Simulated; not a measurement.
The parent structure is Na2Te in the anti-fluorite structure (space group Fm-3m, No. 225; a = 7.246 Å). Axes: x, y, z lie along the cube axes.

Level of theory: PBEsol, no spin-orbit coupling.

One thing is altered: every lattice vector is shortened by 1.00 %, atoms relaxed at fixed cell.

### Question
Predict the stress tensor and what it implies for the stiffness.

### Answer
Stress of the strained cell less that of the base (GPa, compression positive):
```
   0.65    0.00    0.00
   0.00    0.65    0.00
   0.00    0.00    0.65
```

Then B = −ΔP/(ΔV/V₀) with ΔV/V₀ = -0.0297 gives secant stiffness values (nonlinear terms included at this strain): B ≈ 22 GPa.

Whether these cells are dynamically stable was not tested.
